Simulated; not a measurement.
Take CeO2 in the fluorite structure (space group Fm-3m, No. 225; a = 5.464 Å) as the base. Axes: x, y, z lie along the cube axes.

(Cell as relaxed with PBE.)

Levels (PAW): PBE (420 eV, no SOC); r2SCAN (500 eV, no spin-orbit coupling).

Each level relaxes its own structure.

```csv
base,PBE,r2SCAN
volume per atom,13.60 Å³,13.40 Å³
lattice parameter a,5.464 Å,5.437 Å
band gap,1.89 eV,2.20 eV
```

Modification: a free-standing slab of 3 layers (9 atoms, 3 a layer) is cut normal to [111], with 15 Å of vacuum and the in-plane cell held at bulk.

```csv
quantity,PBE,r2SCAN
smallest direct gap,1.90 eV,…
band gap,1.84 eV,…
gap character,"indirect, k = (0, 0.300, 0) in the run's primitive reciprocal basis → Γ",…
shift of the gap caused by the change,-0.05 eV,…
excess energy per area of both faces (slab less bulk energy over the cell's area: twice a surface energy),1.35 J/m²,…
```

What does r2SCAN give?


- smallest direct gap, r2SCAN: 2.21 eV
- band gap, r2SCAN: 2.15 eV
- gap character, r2SCAN: indirect, k = (0, 0.300, 0) in the run's primitive reciprocal basis → Γ
- shift of the gap caused by the change, r2SCAN: -0.05 eV
- excess energy per area of both faces (slab less bulk energy over the cell's area: twice a surface energy), r2SCAN: 1.73 J/m²

PBE's smallest direct gap lies 0.31 eV below r2SCAN's; PBE's band gap lies 0.31 eV below r2SCAN's; PBE's excess energy per area of both faces lies 0.38 J/m² below r2SCAN's; the two agree on the gap character and shift of the gap caused by the change. Neither level is exact; r2SCAN is the comparison here, not a measurement.

Slab and bulk use different k-meshes, which limits the precision of the excess energy. Stability against distortions was not tested. Seeded moments were not kept for the base. All final runs are without spin polarisation. k-point labels follow each cell's own Brillouin zone.
